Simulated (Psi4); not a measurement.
Psi4 1.11, B3LYP/def2-svp: Al(F)(OH)2(py) ([OH][Al]([OH])[F].c1ccncc1), 17 atoms. The geometry is a generated start, not checked to be a minimum at this level.

```
Property                              Value
--------------------------  ---------------
task                                 energy
method                                b3lyp
basis                              def2-svp
memory                                 3 GB
maxiter                                 100
keys of the molecule block      symmetry c1
scf_type                       df (default)
e_convergence               1e-06 (default)
d_convergence               1e-06 (default)
dft_radial_points              75 (default)
dft_spherical_points          302 (default)
basis functions                         179
grid points                          359956
```

```xyz
17

Al     2.0242     0.1851    -0.7927
F      2.7018     1.3030     0.2523
O      2.5656    -1.3803    -0.7099
H      3.2303    -2.0400    -0.5896
O      1.4595     0.8149    -2.2192
H      1.4750     1.2168    -3.0696
C     -2.3338    -0.0196     1.0709
C     -1.6569     1.1775     0.8904
C     -0.3652     1.1399     0.3961
N      0.2411     0.0050     0.0902
C     -0.3939    -1.1415     0.2590
C     -1.6865    -1.2037     0.7510
H     -3.3440    -0.0287     1.4506
H     -2.1259     2.1201     1.1264
H      0.2211     2.0320     0.2307
H      0.1642    -2.0240    -0.0137
H     -2.1766    -2.1566     0.8771
```

With the defaults (diis = true, scf_initial_accelerator = adiis, damping_percentage = 0, diis_max_vecs = 10, guess = auto, which took SAD, soscf = false, soscf_start_convergence = 0.01) it converges in 9 SCF iterations. One run each on 2 threads, with these changes:
- scf_initial_accelerator = ediis
- damping_percentage = 60
- soscf = true, soscf_start_convergence = 0.001
- damping_percentage = 20
- diis_max_vecs = 3
- guess = gwh
- scf_initial_accelerator = none
- diis_max_vecs = 20
- diis = false, scf_initial_accelerator = none, damping_percentage = 60

Q: Which runs fail or end elsewhere than the default run?

A: No convergence: diis = false, scf_initial_accelerator = none, damping_percentage = 60 (the run ends without SCF convergence in 100 iterations). The rest reach the solution of the defaults.

| setting | SCF iterations | JK calls | end |
|---|---|---|---|
| soscf = true, soscf_start_convergence = 0.001 | 7 | 18 | same solution |
| the defaults | 9 | 10 | same solution |
| scf_initial_accelerator = ediis | 9 | 10 | same solution |
| diis_max_vecs = 20 | 9 | 10 | same solution |
| scf_initial_accelerator = none | 9 | 10 | same solution |
| diis_max_vecs = 3 | 16 | 17 | same solution |
| guess = gwh | 18 | 18 | same solution |
| damping_percentage = 20 | 22 | 23 | same solution |
| damping_percentage = 60 | 68 | 69 | same solution |
| diis = false, scf_initial_accelerator = none, damping_percentage = 60 | 100 | 101 | no convergence |

An SOSCF iteration holds several JK calls; a Hückel guess adds calls on atoms.
